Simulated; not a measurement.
Mg on the Al site + O vacancy in corundum (start: the Al site; O 1.99 Å away; 120-site cell, 2×2×2 Γ-centred sampling). All values below come from PBE, PAW (plane waves to 420 eV). Total energies of the localised charge states, counted from that of charge +1, and their image corrections (point charge with alignment); the host's valence-band maximum lies at 7.358 eV on the cells' energy zero and its gap is 5.85 eV.

| charge | moment (μB) | E − E(first) (eV) | correction (eV) |
|---|---|---|---|
| +1 | not spin-polarised | 0.000 | 0.096 |
| 0 | 1.0 | 10.333 | 0.000 |

Derive the transition levels above the valence-band maximum and say which of them are thermodynamic.

A level is the Fermi energy at which two charges have equal formation energy: ε(q/q′) = [E(q′) + corr(q′) − E(q) − corr(q)] / (q − q′) − E_VBM.
ε(+1/0) = [(10.333 + 0.000) − (0.000 + 0.096)] / 1 − 7.358 = 2.88 eV
Thermodynamic levels at least 0.1 eV inside the gap: (+1/0) at 2.88 eV. They hold to tenths of an eV in this cell. Only the charges listed were compared. The geometries come from one start. Flagged in the runs: a host whose relaxation on this sampling wasn't shown to rest.
